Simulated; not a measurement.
The parent structure is ZnGeP$_{2}$ in the chalcopyrite structure (space group I-42d, No. 122; a = 5.4243 Å, c = 10.7097 Å). Axes: x, y, z lie along a, b, c of the conventional cell.

Calculations: PBEsol, PAW, 420 eV (no spin-orbit coupling).

Perturbation: every lattice vector is stretched by 1.50 %, atoms relaxed at fixed cell.

**Question.** Predict the stress tensor and what it implies for the stiffness.

**Answer.** Stress of the strained cell less that of the base (GPa, compression positive):
```
  -3.36    0.00    0.00
   0.00   -3.36    0.00
   0.00    0.00   -3.37
```

Then B = −ΔP/(ΔV/V₀) with ΔV/V₀ = 0.0457 gives secant stiffness values (nonlinear terms included at this strain): B (at held cell shape, above the free-shape value) ≈ 74 GPa.

As a check, the harmonic strain energy −½ V₀ Δσ:ε is 9.3 meV/atom; the computed energy rise is 9.8 meV/atom.

Stability against distortions was not tested.
